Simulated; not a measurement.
Results of BLYP (plane waves, PAW) for white tin (β-Sn).

Run with plane-wave cutoff 520 eV, 20×20×20 k mesh, Fermi–Dirac smearing 0.05 eV, scalar-relativistic PAW data made under PBE.

Shape and atoms are relaxed at each volume.

Pressure at four volumes; x = ln(V/31.190 Å³). One pressure is withheld.

```csv
V (Å³/atom),x,P (GPa)
29.942,-0.0408,?
30.566,-0.0202,0.752
31.190,0.0000,0.004
32.437,0.0392,-1.254
```

Pass a parabola P(x) through the three rows shown, estimate the bulk modulus and its pressure derivative near zero pressure, and predict the withheld pressure.

Slopes between the rows: (0.004 − (0.752))/(0.0000 − (-0.0202)) = -37.03 and (-1.254 − (0.004))/(0.0392 − (0.0000)) = -32.09 GPa. Their difference over the span 0.0594 is c = 4.94/0.0594 = 83.2 GPa, so P(x) = 0.752 + (-37.03)(x − (-0.0202)) + 83.2 (x − (-0.0202))(x − (0.0000)). At the middle row B = −dP/dx = −[-37.03 + 83.2 × 0.0202] = 35.3 GPa, and B′ = dB/dP = 2c/B = 4.7. At x = -0.0408 the parabola gives 1.585 GPa; the run gives 1.590 GPa. The Birch–Murnaghan fit to the energies at all volumes has B0 = 35.2 GPa and B′ = 4.8.

Measured, for comparison: bulk modulus 57.0 GPa (temperature not stated, not corrected to a static lattice; as tabulated in Chen et al. (2023), arXiv:2209.05059). Computed (rounded) less measured: bulk modulus -38 %.

Note: the cell is over a tenth larger than the published one (the structure is still that of β-Sn; BLYP typically makes heavy p-block metals too large and too soft); the bulk modulus comes from volumes at which shape and atoms were relaxed.

Spin–orbit coupling is not included.

The program is a quantum-chemistry and plane-wave code.
